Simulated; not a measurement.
```
Mg
1.0
   25.57064     0.00000     0.00000
   11.18716    16.60862     0.00000
    0.00000     0.00000     5.19443
Mg
96
Direct
  0.99642   0.02174   0.99967
  0.95066   0.12969   0.49968
  0.98882   0.18470   0.99966
  0.93980   0.29383   0.49969
  0.12242   0.01956   0.99953
  0.07561   0.12948   0.49958
  0.11294   0.18599   0.99954
  0.06330   0.29837   0.49956
  0.25002   0.01330   0.99949
  0.20041   0.12577   0.49951
  0.23657   0.18365   0.99949
  0.18700   0.29615   0.49946
  0.09880   0.35798   0.99951
  0.04720   0.47558   0.49951
  0.09324   0.52094   0.99972
  0.07462   0.62797   0.50026
  0.37374   0.01102   0.99952
  0.32405   0.12343   0.49948
  0.36144   0.17986   0.99939
  0.31464   0.28978   0.49933
  0.22696   0.34957   0.99941
  0.18542   0.45606   0.49940
  0.22260   0.51395   0.99926
  0.19922   0.62110   0.49929
  0.00166   0.70339   0.00058
  0.96385   0.80560   0.50012
  0.00040   0.86203   0.99983
  0.95825   0.96735   0.49971
  0.49722   0.01564   0.99943
  0.44821   0.12476   0.49935
  0.48648   0.17963   0.99925
  0.44073   0.28753   0.49910
  0.35312   0.34500   0.99919
  0.31271   0.45114   0.49915
  0.34811   0.51067   0.99902
  0.31774   0.61585   0.49914
  0.11820   0.69270   0.99946
  0.08938   0.79830   0.49956
  0.12441   0.85805   0.99953
  0.08416   0.96408   0.49957
  0.62095   0.01929   0.99932
  0.57309   0.12645   0.49930
  0.61223   0.17983   0.99932
  0.56615   0.28666   0.49924
  0.47907   0.34180   0.99893
  0.43666   0.44705   0.49856
  0.47346   0.50376   0.99783
  0.43413   0.60558   0.49673
  0.23674   0.68739   0.99939
  0.21489   0.79496   0.49945
  0.25166   0.85342   0.99934
  0.21017   0.95969   0.49943
  0.74541   0.02187   0.99942
  0.69845   0.12877   0.49943
  0.73877   0.18074   0.99956
  0.69172   0.28766   0.49961
  0.60573   0.33937   0.99942
  0.56010   0.44420   0.49943
  0.59448   0.50342   0.00099
  0.54336   0.60584   0.50215
  0.36117   0.68099   0.99751
  0.34411   0.78811   0.49885
  0.38977   0.83381   0.99949
  0.33819   0.95144   0.49951
  0.87104   0.02270   0.99960
  0.82499   0.12956   0.49963
  0.86404   0.18307   0.99971
  0.81608   0.29028   0.49981
  0.72998   0.34280   0.99992
  0.68072   0.44807   0.50027
  0.71373   0.51079   0.99984
  0.65060   0.61729   0.49971
  0.55109   0.68006   0.00144
  0.47675   0.78784   0.50015
  0.51258   0.85105   0.99964
  0.46070   0.95770   0.49956
  0.85290   0.34743   0.99976
  0.80079   0.45334   0.49978
  0.83656   0.51499   0.99977
  0.76496   0.62336   0.49979
  0.67038   0.68686   0.99951
  0.60045   0.79488   0.49950
  0.63609   0.85630   0.99947
  0.58412   0.96229   0.49941
  0.97627   0.35190   0.99961
  0.92450   0.45835   0.49962
  0.96029   0.52196   0.99929
  0.88448   0.62980   0.49875
  0.78469   0.69293   0.99962
  0.72332   0.79901   0.49949
  0.75601   0.86170   0.99921
  0.70713   0.96686   0.49930
  0.89199   0.70412   0.99844
  0.84275   0.80606   0.49889
  0.87679   0.86524   0.99948
  0.83148   0.97005   0.49950
```

Relaxed with PBE.

Q: Which line defects does this cell hold, and where do they run?

A: Mg (hcp), 1/3<11-20> edge dipole along [0001]: two lines along the third cell vector, Burgers vector (3.20, 0.00, 0.00) Å and its opposite, glide plane {10-10}, near (x, y) = (21, 12) Å and (31, 10) Å.
